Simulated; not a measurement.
Start of a relaxation of TaS2-1T on MoSe2 (a run towards one local minimum of the spacing) (MoSe2 trigonal-prismatic (1H); layers strained to one cell):

```
CELL_PARAMETERS angstrom
      3.28228     0.00000     0.00000
     -1.64114     2.84254     0.00000
      0.00000     0.00000    27.25700
ATOMIC_POSITIONS crystal
  Se 0.66667 0.33333 0.33019
  Mo 0.33333 0.66667 0.39146
  Se 0.66667 0.33333 0.45273
  S  0.00000 0.00000 0.56646
  Ta 0.66667 0.33333 0.61814
  S  0.33333 0.66667 0.66982
```

These are PBE+D3(BJ) (plane waves to 420 eV, PAW) values and carry that method's errors. Spin–orbit coupling is left out; the runs are not spin-polarised. Its k-point mesh 15×15×1, Fermi–Dirac width 0.05 eV. A dipole correction is on.

Held fixed: the whole cell; free forces relaxed under 0.012 eV/Å.

What does it relax into, and how much energy is released?

The energy falls by 0.465 eV, and the end has space group P3m1, which the start had and the run cannot lower; the largest move of an atom within the cell is 0.174 Å (S4).

```
CELL_PARAMETERS angstrom
      3.28228     0.00000     0.00000
     -1.64114     2.84254     0.00000
      0.00000     0.00000    27.25700
ATOMIC_POSITIONS crystal
  Se 0.66667 0.33333 0.33066
  Mo 0.33333 0.66667 0.39214
  Se 0.66667 0.33333 0.45336
  S  0.00000 0.00000 0.56008
  Ta 0.66667 0.33333 0.61741
  S  0.33333 0.66667 0.67514
```
